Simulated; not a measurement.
Consider a (10-10) superlattice of 6 layers of SiC and 2 of AlN (both in the wurtzite type), in-plane lattice that of SiC; the cell holds Si12C12Al4N4 (SiC held in this type, which need not be the stable form).

Calculation: PBE (plane waves to 420 eV, PAW). No spin–orbit coupling; PBE gaps are too small against experiment. Its k-point mesh 8×5×1, Fermi–Dirac width 0.01 eV.

### Question
Predict its period and gap.

### Answer
The period is 21.49 Å. The in-plane lattice vector comes out as 3.092 Å and the strain of bulk AlN held on this lattice, in plane and along the normal is -1.22 and +1.12 %, then +0.13 %. The PBE gap of the superlattice over the mesh and listed points off it is 2.53 eV.
